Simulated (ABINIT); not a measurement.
Convergence test for Rb (Im-3m, 1 atom in the cell)

```xyz
1
Lattice="-2.8612 2.8612 2.8612 2.8612 -2.8612 2.8612 2.8612 2.8612 -2.8612" Properties=species:S:1:pos:R:3 pbc="T T T"
Rb     0.0000     0.0000     0.0000
```

Method of the run: PBE, PAW (JTH v2.0 PBE PAW) (plane waves; ABINIT).

The starting cell has typed, rounded lattice constants, without a prior relaxation at this level. Its lattice was rescaled by a random factor within 2.5 % of one.

Held fixed: pseudos = [Rb.GGA_PBE-JTH.xml]; ecut = 40 Ry; pawecutdg = 80 Ry; pawxcdev = 0; ixc = 11; occopt = 7; tsmear = 0.2 eV; ngkpt = 6 6 6; nshiftk = 1; shiftk = 0 0 0; potentials = JTH v2.0 PBE PAW; nband = 10; kptopt = 1; nstep = 100. tolvrs is unset in every run, so toldfe alone ends the SCF cycle.

ΔF is the free energy per atom less that of the last row (3.7e-14 Ha).

The series runs over toldfe = 0.0037 Ha; 0.00037 Ha; 3.7e-05 Ha; 3.7e-06 Ha; 3.7e-07 Ha; 3.7e-08 Ha; 3.7e-10 Ha; 3.7e-12 Ha; 3.7e-14 Ha.

Task: From which setting on does the pressure stay within 0.05 GPa of the last one?

Result: From toldfe = 3.7e-05 Ha on; the one before it is off by 0.47 GPa. The value it settles on is -0.06 GPa at this level of theory and with the other settings as held.

```
toldfe      ΔF (meV/atom)  pressure (GPa)  iterations
----------  -------------  --------------  ----------
0.0037 Ha            0.20            0.42           4
0.00037 Ha           0.20            0.42           4
3.7e-05 Ha           0.00           -0.02           6
3.7e-06 Ha           0.00           -0.07           7
3.7e-07 Ha           0.00           -0.06           8
3.7e-08 Ha           0.00           -0.06           8
3.7e-10 Ha           0.00           -0.06          11
3.7e-12 Ha           0.00           -0.06          12
3.7e-14 Ha           0.00           -0.06          27
```
